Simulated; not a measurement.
A periodic model of liquid or glassy (it is in mid-quench) alumina (Al₃₂O₄₈): The frame is taken from the quench, at a set temperature of 1350 K (mean kinetic temperature of the ramp that ends there 1544 K), run with the CHGNet potential and a short-range wall. O atoms were pushed apart under 1.9 Å during the dynamics, to hinder bonds among them. The volume is set by the preparation, not predicted. It is a model cell: composition and starting density were chosen by hand, and all elements were melted together. The stretch lasted under a few ps.

```
Al2O3
1.0
    9.77538     0.00000     0.00000
    0.00000     9.77538     0.00000
    0.00000     0.00000     9.77538
Al O
32 48
Direct
  0.64344   0.72020   0.27381
  0.30756   0.20108   0.47078
  0.22035   0.82727   0.77621
  0.22939   0.76106   0.24278
  0.98431   0.37979   0.04258
  0.76985   0.45875   0.24245
  0.92990   0.06950   0.11347
  0.29515   0.32081   0.78060
  0.40683   0.59700   0.77079
  0.99424   0.58081   0.77126
  0.00556   0.18094   0.66473
  0.19204   0.56711   0.01830
  0.09988   0.71159   0.51171
  0.49657   0.51203   0.05869
  0.51363   0.48090   0.49975
  0.24044   0.49298   0.48163
  0.76928   0.40258   0.72106
  0.39020   0.03309   0.93430
  0.94530   0.76862   0.20215
  0.03029   0.00322   0.41160
  0.06550   0.31196   0.32276
  0.54713   0.24670   0.72276
  0.69340   0.28464   0.00973
  0.75988   0.20784   0.47388
  0.60350   0.97545   0.64766
  0.49167   0.98747   0.29163
  0.67114   0.96141   0.08813
  0.12053   0.12560   0.89062
  0.89959   0.89950   0.68391
  0.49668   0.29607   0.27126
  0.45508   0.78091   0.55755
  0.66703   0.72562   0.85028
  0.67877   0.28341   0.83911
  0.11959   0.26514   0.76067
  0.09302   0.69488   0.14071
  0.89401   0.89283   0.10053
  0.02479   0.13848   0.26835
  0.81198   0.39115   0.06134
  0.41286   0.13899   0.32912
  0.93992   0.82158   0.53231
  0.03030   0.76428   0.76197
  0.57599   0.55861   0.89654
  0.53704   0.33607   0.06838
  0.41208   0.40145   0.37407
  0.22414   0.96753   0.91207
  0.51322   0.92847   0.49656
  0.82180   0.65955   0.25871
  0.36286   0.53287   0.61426
  0.35508   0.45311   0.87137
  0.40477   0.81550   0.24277
  0.62365   0.14571   0.58228
  0.33936   0.57532   0.11998
  0.59418   0.56868   0.19561
  0.74301   0.13034   0.11771
  0.88277   0.31113   0.63024
  0.67607   0.29601   0.32743
  0.28822   0.69786   0.88089
  0.74057   0.87945   0.73261
  0.01365   0.02900   0.75633
  0.36015   0.24923   0.62847
  0.52285   0.75462   0.72855
  0.49916   0.04042   0.10327
  0.27459   0.82912   0.59741
  0.98759   0.19070   0.99902
  0.16738   0.33980   0.45692
  0.16152   0.61362   0.37451
  0.60385   0.39599   0.62523
  0.90658   0.37283   0.34013
  0.11658   0.53801   0.61453
  0.56459   0.66949   0.43927
  0.65852   0.81693   0.98900
  0.88745   0.07273   0.51054
  0.30403   0.19414   0.93366
  0.09773   0.85477   0.33801
  0.03810   0.49794   0.92022
  0.81132   0.58002   0.76013
  0.51297   0.04669   0.78808
  0.15283   0.09529   0.51233
  0.12066   0.39270   0.15277
  0.66643   0.90159   0.27844
```

Calculation: PBE, scalar-relativistic without spin-orbit coupling (plane waves to 420 eV, PAW). Sampling: the zone centre alone; Fermi-Dirac width 0.1 eV; no spin polarisation.

Problem. What static pressure (without the ions' kinetic part) does the frame have on this sampling and cutoff?

Solution. 0.53 GPa

Problem. Give the DFT forces beside those of the CHGNet potential, and the mean absolute difference of the components.

Solution. 
```json
[
 {"atom": "Al1", "Fx": "-0.92", "Fy": "0.54", "Fz": "1.17", "Fx CHGNet": "-0.92", "Fy CHGNet": "0.58", "Fz CHGNet": "1.10"},
 {"atom": "Al2", "Fx": "-3.23", "Fy": "-1.41", "Fz": "-0.27", "Fx CHGNet": "-3.14", "Fy CHGNet": "-1.28", "Fz CHGNet": "-0.47"},
 {"atom": "Al3", "Fx": "-2.70", "Fy": "-0.08", "Fz": "0.96", "Fx CHGNet": "-2.25", "Fy CHGNet": "0.02", "Fz CHGNet": "0.92"},
 {"atom": "Al4", "Fx": "1.52", "Fy": "-2.21", "Fz": "0.42", "Fx CHGNet": "1.26", "Fy CHGNet": "-2.03", "Fz CHGNet": "0.48"},
 {"atom": "Al5", "Fx": "1.80", "Fy": "-1.74", "Fz": "0.01", "Fx CHGNet": "1.61", "Fy CHGNet": "-1.55", "Fz CHGNet": "0.10"},
 {"atom": "Al6", "Fx": "0.81", "Fy": "0.25", "Fz": "0.45", "Fx CHGNet": "0.73", "Fy CHGNet": "0.29", "Fz CHGNet": "0.44"},
 {"atom": "Al7", "Fx": "-1.23", "Fy": "1.20", "Fz": "2.45", "Fx CHGNet": "-1.11", "Fy CHGNet": "0.97", "Fz CHGNet": "2.20"},
 {"atom": "Al8", "Fx": "-3.23", "Fy": "-2.21", "Fz": "1.50", "Fx CHGNet": "-2.41", "Fy CHGNet": "-1.85", "Fz CHGNet": "1.43"},
 {"atom": "Al9", "Fx": "1.50", "Fy": "1.19", "Fz": "4.84", "Fx CHGNet": "1.25", "Fy CHGNet": "1.12", "Fz CHGNet": "4.41"},
 {"atom": "Al10", "Fx": "1.21", "Fy": "2.10", "Fz": "-2.70", "Fx CHGNet": "1.12", "Fy CHGNet": "1.74", "Fz CHGNet": "-2.53"},
 {"atom": "Al11", "Fx": "-0.33", "Fy": "-0.73", "Fz": "-4.84", "Fx CHGNet": "-0.34", "Fy CHGNet": "-0.85", "Fz CHGNet": "-4.55"},
 {"atom": "Al12", "Fx": "0.80", "Fy": "0.79", "Fz": "1.07", "Fx CHGNet": "0.77", "Fy CHGNet": "0.64", "Fz CHGNet": "0.93"},
 {"atom": "Al13", "Fx": "-1.71", "Fy": "1.84", "Fz": "1.56", "Fx CHGNet": "-1.43", "Fy CHGNet": "1.42", "Fz CHGNet": "1.28"},
 {"atom": "Al14", "Fx": "-1.43", "Fy": "1.36", "Fz": "-1.90", "Fx CHGNet": "-1.32", "Fy CHGNet": "1.19", "Fz CHGNet": "-1.81"},
 {"atom": "Al15", "Fx": "0.49", "Fy": "2.99", "Fz": "-0.14", "Fx CHGNet": "0.49", "Fy CHGNet": "2.82", "Fz CHGNet": "-0.30"},
 {"atom": "Al16", "Fx": "-1.01", "Fy": "1.00", "Fz": "0.54", "Fx CHGNet": "-0.90", "Fy CHGNet": "0.80", "Fz CHGNet": "0.42"},
 {"atom": "Al17", "Fx": "-2.32", "Fy": "2.27", "Fz": "0.78", "Fx CHGNet": "-2.03", "Fy CHGNet": "1.99", "Fz CHGNet": "0.96"},
 {"atom": "Al18", "Fx": "2.08", "Fy": "1.84", "Fz": "1.43", "Fx CHGNet": "2.11", "Fy CHGNet": "1.66", "Fz CHGNet": "1.38"},
 {"atom": "Al19", "Fx": "2.04", "Fy": "-1.34", "Fz": "1.41", "Fx CHGNet": "1.86", "Fy CHGNet": "-1.36", "Fz CHGNet": "1.32"},
 {"atom": "Al20", "Fx": "0.22", "Fy": "1.28", "Fz": "1.28", "Fx CHGNet": "0.05", "Fy CHGNet": "1.29", "Fz CHGNet": "1.07"},
 {"atom": "Al21", "Fx": "-0.74", "Fy": "0.07", "Fz": "-3.80", "Fx CHGNet": "-0.64", "Fy CHGNet": "-0.07", "Fz CHGNet": "-3.35"},
 {"atom": "Al22", "Fx": "-0.54", "Fy": "-3.03", "Fz": "-2.17", "Fx CHGNet": "-0.72", "Fy CHGNet": "-2.67", "Fz CHGNet": "-1.78"},
 {"atom": "Al23", "Fx": "-1.51", "Fy": "-3.59", "Fz": "1.72", "Fx CHGNet": "-1.37", "Fy CHGNet": "-3.52", "Fz CHGNet": "1.55"},
 {"atom": "Al24", "Fx": "1.52", "Fy": "0.53", "Fz": "0.38", "Fx CHGNet": "1.44", "Fy CHGNet": "0.53", "Fz CHGNet": "0.35"},
 {"atom": "Al25", "Fx": "0.35", "Fy": "0.15", "Fz": "0.65", "Fx CHGNet": "0.22", "Fy CHGNet": "0.15", "Fz CHGNet": "0.48"},
 {"atom": "Al26", "Fx": "-0.10", "Fy": "-4.82", "Fz": "-0.66", "Fx CHGNet": "0.45", "Fy CHGNet": "-4.55", "Fz CHGNet": "-0.59"},
 {"atom": "Al27", "Fx": "-0.29", "Fy": "-0.43", "Fz": "1.24", "Fx CHGNet": "-0.35", "Fy CHGNet": "-0.32", "Fz CHGNet": "1.22"},
 {"atom": "Al28", "Fx": "1.88", "Fy": "-0.22", "Fz": "-0.54", "Fx CHGNet": "1.54", "Fy CHGNet": "-0.20", "Fz CHGNet": "-0.20"},
 {"atom": "Al29", "Fx": "4.39", "Fy": "-0.71", "Fz": "-0.11", "Fx CHGNet": "4.38", "Fy CHGNet": "-0.56", "Fz CHGNet": "-0.22"},
 {"atom": "Al30", "Fx": "2.23", "Fy": "-1.84", "Fz": "-3.63", "Fx CHGNet": "2.52", "Fy CHGNet": "-2.17", "Fz CHGNet": "-3.67"},
 {"atom": "Al31", "Fx": "-0.94", "Fy": "-2.06", "Fz": "-0.85", "Fx CHGNet": "-0.59", "Fy CHGNet": "-1.90", "Fz CHGNet": "-0.68"},
 {"atom": "Al32", "Fx": "-0.51", "Fy": "-2.43", "Fz": "-2.92", "Fx CHGNet": "-0.38", "Fy CHGNet": "-2.12", "Fz CHGNet": "-2.59"},
 {"atom": "O33", "Fx": "1.00", "Fy": "0.14", "Fz": "-1.66", "Fx CHGNet": "1.03", "Fy CHGNet": "0.33", "Fz CHGNet": "-1.76"},
 {"atom": "O34", "Fx": "1.41", "Fy": "0.88", "Fz": "1.60", "Fx CHGNet": "1.60", "Fy CHGNet": "0.85", "Fz CHGNet": "1.62"},
 {"atom": "O35", "Fx": "1.20", "Fy": "-0.74", "Fz": "-2.80", "Fx CHGNet": "1.11", "Fy CHGNet": "-0.58", "Fz CHGNet": "-2.80"},
 {"atom": "O36", "Fx": "-0.36", "Fy": "3.73", "Fz": "-0.97", "Fx CHGNet": "-0.38", "Fy CHGNet": "3.56", "Fz CHGNet": "-1.05"},
 {"atom": "O37", "Fx": "-0.56", "Fy": "-2.44", "Fz": "-0.61", "Fx CHGNet": "-0.42", "Fy CHGNet": "-2.35", "Fz CHGNet": "-0.59"},
 {"atom": "O38", "Fx": "0.95", "Fy": "3.19", "Fz": "2.29", "Fx CHGNet": "0.84", "Fy CHGNet": "3.12", "Fz CHGNet": "2.29"},
 {"atom": "O39", "Fx": "-0.87", "Fy": "2.43", "Fz": "1.21", "Fx CHGNet": "-1.01", "Fy CHGNet": "2.65", "Fz CHGNet": "1.39"},
 {"atom": "O40", "Fx": "2.06", "Fy": "-0.97", "Fz": "-2.07", "Fx CHGNet": "1.81", "Fy CHGNet": "-0.87", "Fz CHGNet": "-1.81"},
 {"atom": "O41", "Fx": "0.99", "Fy": "-0.17", "Fz": "0.81", "Fx CHGNet": "1.08", "Fy CHGNet": "-0.41", "Fz CHGNet": "0.74"},
 {"atom": "O42", "Fx": "0.03", "Fy": "1.80", "Fz": "-0.48", "Fx CHGNet": "0.21", "Fy CHGNet": "1.62", "Fz CHGNet": "-0.53"},
 {"atom": "O43", "Fx": "-1.51", "Fy": "-0.66", "Fz": "3.43", "Fx CHGNet": "-1.37", "Fy CHGNet": "-0.62", "Fz CHGNet": "3.39"},
 {"atom": "O44", "Fx": "-1.29", "Fy": "1.61", "Fz": "2.33", "Fx CHGNet": "-1.48", "Fy CHGNet": "1.73", "Fz CHGNet": "2.55"},
 {"atom": "O45", "Fx": "-0.41", "Fy": "-2.16", "Fz": "-1.39", "Fx CHGNet": "-0.41", "Fy CHGNet": "-2.11", "Fz CHGNet": "-1.29"},
 {"atom": "O46", "Fx": "0.55", "Fy": "1.88", "Fz": "-0.39", "Fx CHGNet": "0.42", "Fy CHGNet": "1.97", "Fz CHGNet": "-0.47"},
 {"atom": "O47", "Fx": "-0.85", "Fy": "-1.58", "Fz": "0.47", "Fx CHGNet": "-0.75", "Fy CHGNet": "-1.53", "Fz CHGNet": "0.45"},
 {"atom": "O48", "Fx": "2.24", "Fy": "-0.06", "Fz": "-3.32", "Fx CHGNet": "2.21", "Fy CHGNet": "-0.12", "Fz CHGNet": "-3.15"},
 {"atom": "O49", "Fx": "-0.60", "Fy": "-0.27", "Fz": "-0.36", "Fx CHGNet": "-0.94", "Fy CHGNet": "-0.03", "Fz CHGNet": "-0.21"},
 {"atom": "O50", "Fx": "-1.23", "Fy": "1.67", "Fz": "1.29", "Fx CHGNet": "-1.12", "Fy CHGNet": "1.53", "Fz CHGNet": "1.00"},
 {"atom": "O51", "Fx": "1.51", "Fy": "0.55", "Fz": "-0.23", "Fx CHGNet": "1.42", "Fy CHGNet": "0.72", "Fz CHGNet": "-0.16"},
 {"atom": "O52", "Fx": "-0.49", "Fy": "-0.22", "Fz": "-0.19", "Fx CHGNet": "-0.82", "Fy CHGNet": "-0.07", "Fz CHGNet": "-0.20"},
 {"atom": "O53", "Fx": "2.30", "Fy": "-2.04", "Fz": "0.64", "Fx CHGNet": "2.25", "Fy CHGNet": "-1.97", "Fz CHGNet": "0.53"},
 {"atom": "O54", "Fx": "1.67", "Fy": "-0.59", "Fz": "-2.03", "Fx CHGNet": "1.72", "Fy CHGNet": "-0.73", "Fz CHGNet": "-1.90"},
 {"atom": "O55", "Fx": "-0.35", "Fy": "-0.98", "Fz": "-0.80", "Fx CHGNet": "-0.47", "Fy CHGNet": "-1.10", "Fz CHGNet": "-0.96"},
 {"atom": "O56", "Fx": "-1.84", "Fy": "0.72", "Fz": "0.62", "Fx CHGNet": "-1.91", "Fy CHGNet": "0.66", "Fz CHGNet": "0.57"},
 {"atom": "O57", "Fx": "-0.58", "Fy": "-0.56", "Fz": "-1.10", "Fx CHGNet": "-0.77", "Fy CHGNet": "-0.35", "Fz CHGNet": "-1.13"},
 {"atom": "O58", "Fx": "-2.40", "Fy": "0.29", "Fz": "0.36", "Fx CHGNet": "-2.63", "Fy CHGNet": "0.15", "Fz CHGNet": "0.41"},
 {"atom": "O59", "Fx": "-1.04", "Fy": "0.29", "Fz": "1.01", "Fx CHGNet": "-1.00", "Fy CHGNet": "0.17", "Fz CHGNet": "1.05"},
 {"atom": "O60", "Fx": "2.93", "Fy": "0.81", "Fz": "2.68", "Fx CHGNet": "2.73", "Fy CHGNet": "0.77", "Fz CHGNet": "2.08"},
 {"atom": "O61", "Fx": "-1.43", "Fy": "-0.90", "Fz": "-1.34", "Fx CHGNet": "-1.33", "Fy CHGNet": "-1.07", "Fz CHGNet": "-1.36"},
 {"atom": "O62", "Fx": "-0.52", "Fy": "-1.01", "Fz": "-1.64", "Fx CHGNet": "-0.54", "Fy CHGNet": "-1.09", "Fz CHGNet": "-1.45"},
 {"atom": "O63", "Fx": "-0.59", "Fy": "-1.86", "Fz": "0.49", "Fx CHGNet": "-0.63", "Fy CHGNet": "-1.85", "Fz CHGNet": "0.53"},
 {"atom": "O64", "Fx": "0.92", "Fy": "0.11", "Fz": "-1.19", "Fx CHGNet": "0.82", "Fy CHGNet": "0.20", "Fz CHGNet": "-1.16"},
 {"atom": "O65", "Fx": "1.89", "Fy": "-2.24", "Fz": "-0.20", "Fx CHGNet": "2.09", "Fy CHGNet": "-2.04", "Fz CHGNet": "-0.17"},
 {"atom": "O66", "Fx": "2.27", "Fy": "0.89", "Fz": "-0.12", "Fx CHGNet": "2.14", "Fy CHGNet": "0.88", "Fz CHGNet": "0.19"},
 {"atom": "O67", "Fx": "1.15", "Fy": "0.94", "Fz": "0.09", "Fx CHGNet": "0.96", "Fy CHGNet": "0.71", "Fz CHGNet": "0.01"},
 {"atom": "O68", "Fx": "-2.36", "Fy": "1.61", "Fz": "0.05", "Fx CHGNet": "-2.30", "Fy CHGNet": "1.49", "Fz CHGNet": "-0.06"},
 {"atom": "O69", "Fx": "-2.59", "Fy": "2.51", "Fz": "1.69", "Fx CHGNet": "-2.54", "Fy CHGNet": "2.63", "Fz CHGNet": "1.78"},
 {"atom": "O70", "Fx": "-1.10", "Fy": "-2.26", "Fz": "2.02", "Fx CHGNet": "-1.20", "Fy CHGNet": "-2.25", "Fz CHGNet": "2.29"},
 {"atom": "O71", "Fx": "-0.07", "Fy": "1.40", "Fz": "2.25", "Fx CHGNet": "-0.07", "Fy CHGNet": "1.46", "Fz CHGNet": "2.24"},
 {"atom": "O72", "Fx": "-1.01", "Fy": "1.34", "Fz": "0.01", "Fx CHGNet": "-1.03", "Fy CHGNet": "1.30", "Fz CHGNet": "-0.04"},
 {"atom": "O73", "Fx": "-0.40", "Fy": "0.93", "Fz": "-1.50", "Fx CHGNet": "-0.64", "Fy CHGNet": "0.75", "Fz CHGNet": "-1.56"},
 {"atom": "O74", "Fx": "-0.33", "Fy": "0.15", "Fz": "-1.24", "Fx CHGNet": "-0.16", "Fy CHGNet": "0.16", "Fz CHGNet": "-1.03"},
 {"atom": "O75", "Fx": "1.24", "Fy": "0.41", "Fz": "0.49", "Fx CHGNet": "1.29", "Fy CHGNet": "0.58", "Fz CHGNet": "0.51"},
 {"atom": "O76", "Fx": "0.28", "Fy": "-1.21", "Fz": "0.00", "Fx CHGNet": "0.07", "Fy CHGNet": "-0.92", "Fz CHGNet": "-0.05"},
 {"atom": "O77", "Fx": "-1.37", "Fy": "1.19", "Fz": "1.48", "Fx CHGNet": "-1.35", "Fy CHGNet": "1.05", "Fz CHGNet": "1.31"},
 {"atom": "O78", "Fx": "0.66", "Fy": "0.10", "Fz": "0.03", "Fx CHGNet": "0.67", "Fy CHGNet": "0.25", "Fz CHGNet": "-0.06"},
 {"atom": "O79", "Fx": "-0.43", "Fy": "-0.04", "Fz": "0.67", "Fx CHGNet": "-0.37", "Fy CHGNet": "-0.11", "Fz CHGNet": "0.54"},
 {"atom": "O80", "Fx": "-0.75", "Fy": "0.86", "Fz": "-1.71", "Fx CHGNet": "-0.79", "Fy CHGNet": "0.64", "Fz CHGNet": "-1.86"}
]
```
(forces in eV/Å)
Mean absolute difference 0.137 eV/Å against an r.m.s. DFT component of 1.61 eV/Å.
